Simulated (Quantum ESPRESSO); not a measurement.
Output of a Quantum ESPRESSO run (abridged):

```
     Message from routine setup:
     using ibrav=0 with symmetry is DISCOURAGED, use correct ibrav instead
     G-vector sticks info
     --------------------
     sticks:   dense  smooth     PW     G-vecs:    dense   smooth      PW
     Sum        1723    1381    397                47183    33775    5209

     bravais-lattice index     =            0
     lattice parameter (alat)  =      11.1725  a.u.
     unit-cell volume          =     986.1410 (a.u.)^3
     number of atoms/cell      =            4
     number of atomic types    =            2
     number of electrons       =        48.00
     number of Kohn-Sham states=           29
     kinetic-energy cutoff     =      40.0000  Ry
     charge density cutoff     =     200.0000  Ry
     scf convergence threshold =      1.0E-10
     mixing beta               =       0.7000
     number of iterations used =            8  plain     mixing
     Exchange-correlation= SLA  PZ   NOGX NOGC
                           (   1   1   0   0   0   0   0)

     crystal axes: (cart. coord. in units of alat)
               a(1) = (   0.000000   0.707107   0.707107 )
               a(2) = (   0.707107   0.000000   0.707107 )
               a(3) = (   0.707107   0.707107   0.000000 )

     reciprocal axes: (cart. coord. in units 2 pi/alat)
               b(1) = ( -0.707107  0.707107  0.707107 )
               b(2) = (  0.707107 -0.707107  0.707107 )
               b(3) = (  0.707107  0.707107 -0.707107 )

     ./rb_lda_v1.uspp.F.UPF
     Pseudo is Ultrasoft + core correction, Zval =  9.0
     Using radial grid of  881 points,  6 beta functions with:
     Q(r) pseudized with  8 coefficients,  rinner =    1.900   1.900   1.900
                                                       1.900   1.900

     ./tl_lda_v1.2.uspp.F.UPF
     Pseudo is Ultrasoft + core correction, Zval = 13.0
     Using radial grid of  899 points,  6 beta functions with:
     Q(r) pseudized with  6 coefficients,  rinner =    1.100   1.100   1.100
                                                       1.100   1.100

     atomic species   valence    mass     pseudopotential
     Rb                9.00    85.46780     Rb( 1.00)
     Tl               13.00   204.38000     Tl( 1.00)

     48 Sym. Ops., with inversion, found

   Cartesian axes

     site n.     atom                  positions (alat units)
         1        Rb     tau(   1) = (   0.0000000   0.0000000   0.0000000  )
         2        Tl     tau(   2) = (   0.3535534   0.3535534   0.3535534  )
         3        Tl     tau(   3) = (   1.0606602   1.0606602   1.0606602  )
         4        Tl     tau(   4) = (   0.7071068   0.7071068   0.7071068  )

     number of k points=    20  Gaussian smearing, width (Ry)=  0.0073
                       cart. coord. in units 2pi/alat
        k(    1) = (   0.0000000   0.0000000   0.0000000), wk =   0.0058309
        k(    2) = (   0.1010153   0.1010153  -0.1010153), wk =   0.0466472
        k(    3) = (   0.2020305   0.2020305  -0.2020305), wk =   0.0466472
   [... 17 lines left out ...]

     Dense  grid:    47183 G-vectors     FFT dimensions: (  54,  54,  54)

     Smooth grid:    33775 G-vectors     FFT dimensions: (  45,  45,  45)

     Initial potential from superposition of free atoms

     starting charge      47.4853, renormalised to      48.0000

     negative rho (up, down):  2.163E-01 0.000E+00

     Self-consistent Calculation

     iteration #  1     ecut=    40.00 Ry     beta= 0.70
     Davidson diagonalization with overlap
     ethr =  1.00E-02,  avg # of iterations =  2.0

     Threshold (ethr) on eigenvalues was too large:
     Diagonalizing with lowered threshold

     Davidson diagonalization with overlap
     ethr =  1.98E-04,  avg # of iterations =  3.9

     negative rho (up, down):  2.143E-01 0.000E+00

     total energy              =    -487.80570479 Ry
     estimated scf accuracy    <       0.10740728 Ry

     iteration #  2     ecut=    40.00 Ry     beta= 0.70
     Davidson diagonalization with overlap
     ethr =  2.24E-04,  avg # of iterations =  2.8

     negative rho (up, down):  2.166E-01 0.000E+00

     total energy              =    -487.84391195 Ry
     estimated scf accuracy    <       0.01003450 Ry

     iteration #  3     ecut=    40.00 Ry     beta= 0.70
     Davidson diagonalization with overlap
     ethr =  2.09E-05,  avg # of iterations =  3.0

     negative rho (up, down):  2.181E-01 0.000E+00

     total energy              =    -487.84431092 Ry
     estimated scf accuracy    <       0.00077171 Ry

   [... 8 blocks of this kind left out ...]

     iteration # 12     ecut=    40.00 Ry     beta= 0.70
     Davidson diagonalization with overlap
     ethr =  9.68E-13,  avg # of iterations =  1.0

     negative rho (up, down):  2.179E-01 0.000E+00

     total energy              =    -487.84474327 Ry
     estimated scf accuracy    <          1.3E-10 Ry

     iteration # 13     ecut=    40.00 Ry     beta= 0.70
     Davidson diagonalization with overlap
     ethr =  2.80E-13,  avg # of iterations =  3.6

     negative rho (up, down):  2.179E-01 0.000E+00

     End of self-consistent calculation

          k = 0.0000 0.0000 0.0000 (  4279 PWs)   bands (ev):

   -20.3427  -4.7544  -4.7544  -4.7544  -4.3981  -4.3981  -4.3209  -4.3209
    -4.3209  -4.1955  -4.1955  -4.0828  -4.0828  -4.0828  -3.9947  -3.9947
    -3.9905  -3.9905  -3.9905  -1.0535   2.1999   3.4487   7.1211   7.1211
     7.1211   8.0925   8.0925   8.0925  11.1420

          k = 0.1010 0.1010-0.1010 (  4222 PWs)   bands (ev):

   -20.3426  -4.7507  -4.7507  -4.7385  -4.3842  -4.3842  -4.3203  -4.3203
    -4.2986  -4.2056  -4.2056  -4.1739  -4.1084  -4.1084  -3.9958  -3.9958
    -3.9698  -3.9698  -3.9624  -0.9031   2.0523   3.2189   6.9889   7.0165
     7.0165   8.1514   8.1514   9.0861  10.3868

   [... 18 blocks of this kind left out ...]

     the Fermi energy is     7.1092 ev

!    total energy              =    -487.84474327 Ry
     estimated scf accuracy    <          2.2E-12 Ry
     smearing contrib. (-TS)   =      -0.00082470 Ry
     internal energy E=F+TS    =    -487.84391857 Ry

     The total energy is F=E-TS. E is the sum of the following terms:
     one-electron contribution =    -105.93365170 Ry
     hartree contribution      =      84.67315316 Ry
     xc contribution           =    -198.44730408 Ry
     ewald contribution        =    -268.13611595 Ry

     convergence has been achieved in  13 iterations

     negative rho (up, down):  2.179E-01 0.000E+00

     Forces acting on atoms (cartesian axes, Ry/au):

     atom    1 type  1   force =     0.00000000    0.00000000    0.00000000
   [... zero for the other atoms too ...]

     Total force =     0.000000     Total SCF correction =     0.000000

     negative rho (up, down):  2.179E-01 0.000E+00
          total   stress  (Ry/bohr**3)                   (kbar)     P=      -46.19
  -0.00031400   0.00000000   0.00000000          -46.19        0.00        0.00
   0.00000000  -0.00031400   0.00000000            0.00      -46.19        0.00
   0.00000000   0.00000000  -0.00031400            0.00        0.00      -46.19

   JOB DONE.
```

Problem. What input produced this log?

Solution. Other spellings and defaults could give the same log, and not every line can be read from it. The input that was run (DFT, LDA (PZ), plane waves, GBRV 1.5 ultrasoft (LDA) pseudopotentials):

```fortran
&control
 calculation = 'scf'
 prefix = 'pwscf'
 outdir = './tmp/'
 pseudo_dir = './'
 tprnfor = .true.
 tstress = .true.
/
&system
 ibrav = 0
 nat = 4
 ntyp = 2
 ecutwfc = 40
 ecutrho = 200
 occupations = 'smearing'
 smearing = 'gaussian'
 degauss = 0.0073499
/
&electrons
 conv_thr = 1.0d-10
/
ATOMIC_SPECIES
Rb    85.4678  rb_lda_v1.uspp.F.UPF
Tl   204.3800  tl_lda_v1.2.uspp.F.UPF
CELL_PARAMETERS angstrom
   0.0000000000     4.1805890000     4.1805890000
   4.1805890000     0.0000000000     4.1805890000
   4.1805890000     4.1805890000     0.0000000000
ATOMIC_POSITIONS crystal
Rb    0.0000000000    0.0000000000    0.0000000000
Tl    0.2500000000    0.2500000000    0.2500000000
Tl    0.7500000000    0.7500000000    0.7500000000
Tl    0.5000000000    0.5000000000    0.5000000000
K_POINTS automatic
7 7 7  0 0 0
```

The starting cell comes from a database of computed structures (which also holds hypothetical and non-ambient phases and stackings), without a prior relaxation at this level. Its lattice was rescaled by a random factor within 2.5 % of one. With a pressure of about -5 GPa the cell is away from its equilibrium volume at this level.
